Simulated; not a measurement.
A 64-atom cell of In on the Ga site in zinc-blende GaAs, charge 0, off equilibrium (a step of a relaxation). These are PBE, PAW (plane waves to 420 eV) values and carry that method's errors. 2×2×2 shifted k-points, no spin polarisation. The relaxation began from host sites, with small random moves. Other starts of this defect can end lower.

```
64
Lattice="11.491 0.000 0.000 0.000 0.000 -11.491 0.000 11.491 0.000" Properties=species:S:1:pos:R:3 pbc="T T T"
In    -0.014    -0.014     0.021
Ga    -0.002     2.897    -2.898
Ga     2.897     2.893    -0.010
Ga     2.891     0.002    -2.901
As     1.440     4.315    -1.443
As     1.441     1.445    -4.317
As     4.312     1.435    -1.440
As     4.309     4.311    -4.309
Ga     0.001     5.742    -0.002
Ga    -0.001     8.592    -2.897
Ga     2.899     8.600    -0.001
Ga     2.876     5.745    -2.876
As     1.520     9.971    -1.521
As     1.444     7.171    -4.320
As     4.318     7.173    -1.444
As     4.317    10.049    -4.320
Ga     0.002     0.001    -5.739
Ga    -0.002     2.893    -8.591
Ga     2.882     2.876    -5.747
Ga     2.894    -0.007    -8.595
As     1.446     4.317    -7.176
As     1.520     1.519    -9.970
As     4.319     1.443    -7.179
As     4.313     4.315   -10.051
Ga     0.003     5.747    -5.749
Ga     0.006     8.594    -8.594
Ga     2.874     8.614    -5.747
Ga     2.873     5.749    -8.621
As     1.437    10.052    -7.177
As     1.436     7.184   -10.058
As     4.310     7.179    -7.181
As     4.314    10.053   -10.053
Ga     5.745    -0.001     0.002
Ga     5.744     2.877    -2.873
Ga     8.599     2.892     0.003
Ga     8.595    -0.002    -2.901
As     7.176     4.317    -1.443
As     7.169     1.445    -4.318
As     9.974     1.522    -1.526
As    10.048     4.320    -4.320
Ga     5.746     5.742    -0.001
Ga     5.747     8.616    -2.877
Ga     8.588     8.587    -0.007
Ga     8.613     5.744    -2.879
As     7.179    10.055    -1.439
As     7.180     7.184    -4.311
As    10.055     7.179    -1.438
As    10.050    10.046    -4.315
Ga     5.743     0.004    -5.744
Ga     5.748     2.880    -8.618
Ga     8.612     2.879    -5.744
Ga     8.590     0.003    -8.584
As     7.179     4.312    -7.179
As     7.181     1.439   -10.052
As    10.052     1.438    -7.173
As    10.054     4.312   -10.052
Ga     5.745     5.749    -5.742
Ga     5.745     8.612    -8.614
Ga     8.618     8.614    -5.749
Ga     8.616     5.741    -8.617
As     7.168    10.048    -7.168
As     7.170     7.168   -10.047
As    10.048     7.170    -7.174
As     9.950     9.963    -9.961
```

Q: Which atoms (counted from 1) feel the largest forces, and how much energy is released by the end of this relaxation?

A: 
```csv
atom,Fx,Fy,Fz,size (eV/Å)
As39,0.08,-0.15,0.16,0.23
As13,-0.13,0.11,0.11,0.21
As22,-0.10,-0.09,-0.09,0.16
As64,0.13,0.05,-0.07,0.16
```
Relaxation lowers the energy by 0.015 eV.
